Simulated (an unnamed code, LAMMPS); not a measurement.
**Si well of 12 atomic layers along [001] in random Si0.5Ge0.5, interfaces graded over 4 layers**

Cell 16.85 × 16.85 × 49.80 Å, Si428Ge220, 648 atoms. Prepared with Tersoff's 1989 multicomponent potential (SiCGe.tersoff) (LAMMPS): minimisation of the atomic positions in this fixed cell, which leaves the classical model under tension (pressure -3.6 GPa). 

That structure was relaxed on in the same fixed cell with PBE, support functions at accuracy medium on the grid of 370 eV (unnamed code). Basis: localised support functions (accuracy medium) on a full density matrix. k-points: zone centre alone; occupations: Fermi-Dirac, 0.010 eV; spin polarisation not allowed. Spin-orbit coupling is left out.

Problem. What does DFT change in the classical atomic positions, with the cell held fixed?

Solution. The energy falls by 0.4 meV an atom over 3 steps; atoms move by 0.014 Å root mean square, 0.04 Å at most.
```tsv
quantity	classical minimum	after DFT steps
4-fold atoms (%)	100.0	100.0
spread of bond angles (°)	1.2	1.4
```
